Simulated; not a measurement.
Partial pair distribution functions of a relaxed model of amorphous Si₁₈O₂₆C₁₂H₂₄, broadened by 0.06 Å; density 1.50 g/cm³. Computed with PBE, scalar-relativistic without spin-orbit coupling (plane waves to 420 eV, PAW).

A CHGNet melt-quench gave the starting glass, which DFT then relaxed. O atoms were pushed apart under 1.9 Å during the dynamics, to hinder bonds among them. The hot cell started wider than the set density and was brought back towards it in steps. It is the lowest in DFT energy of 2 quenches. It is a model cell: composition and starting density were chosen by hand, and all elements were melted together. No dispersion term was used. Its density started from a set value of 1.50 and ended at 1.50 g/cm³. Cooling (nominally 340 K/ps over its main leg) ran many orders faster than in experiment, which tends to leave more defects and strain. A cell of this size samples the disorder only roughly. The volume was held where the preparation left it and the shape relaxed, at a PBE pressure of 0.6 GPa. Stress components on the final sampling reach 0.7 GPa.

```
r (Å)  g Si-O  g Si-H  g Si-Si  g O-O
-----  ------  ------  -------  -----
1.25     0.00    0.01     0.00   0.00
1.35     0.00    0.72     0.00   0.00
1.45     0.16    6.95     0.00   0.00
1.55     5.57    5.05     0.00   0.00
1.65    17.77    0.29     0.00   0.00
1.75     5.66    0.00     0.00   0.00
1.85     0.17    0.00     0.00   0.00
1.95     0.00    0.00     0.00   0.00
2.05     0.00    0.01     0.00   0.00
2.15     0.00    0.33     0.00   0.00
2.25     0.00    0.76     0.21   0.05
2.35     0.00    0.34     1.57   0.32
2.45     0.00    1.31     1.24   0.32
2.55     0.01    1.02     0.14   1.75
2.65     0.16    0.08     0.52   5.80
2.75     0.43    0.18     0.71   4.65
2.85     0.31    0.15     1.38   1.32
2.95     0.66    0.56     2.44   0.36
3.05     0.83    0.89     3.08   0.62
3.15     0.47    1.07     2.91   0.66
3.25     0.83    1.16     0.93   0.81
3.35     1.21    1.08     0.29   0.87
3.45     0.98    1.83     0.02   0.86
3.55     0.65    1.75     0.03   0.94
3.65     0.82    1.20     0.44   0.62
3.75     1.02    0.72     0.64   0.73
3.85     1.42    0.61     0.94   0.70
3.95     1.52    1.51     0.79   1.03
4.05     1.44    1.60     0.82   0.75
4.15     1.68    1.01     0.56   0.51
4.25     1.61    0.76     0.59   0.57
4.35     0.98    0.76     1.31   0.81
4.45     0.84    0.79     1.16   1.18
4.55     1.06    0.72     1.33   0.93
4.65     1.06    0.78     1.42   0.93
4.75     0.87    0.93     1.11   1.10
4.85     0.81    1.05     0.95   1.27
```

Within 1.92 Å each Si has 2.17 O neighbours on average.
